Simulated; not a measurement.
Consider TlBr in the CsCl type structure (space group Pm-3m, No. 221; a = 3.9145 Å). Axes: x, y, z lie along the cube axes.

Method: PBEsol (PAW; 420 eV plane waves; no SOC).

Modification: an isotropic linear strain of −1.50 %; the atoms relax in the strained cell.

Question: Predict the stress tensor and what it implies for the stiffness.

Answer: Stress of the strained cell less that of the base (GPa, compression positive):
```
   1.38    0.00    0.00
   0.00    1.38    0.00
   0.00    0.00    1.38
```

Then B = −ΔP/(ΔV/V₀) with ΔV/V₀ = -0.0443 gives secant stiffness values (nonlinear terms included at this strain): B ≈ 31 GPa.

As a check, the harmonic strain energy −½ V₀ Δσ:ε is 5.8 meV/atom; the computed energy rise is 5.4 meV/atom.

No phonon test of stability was made.
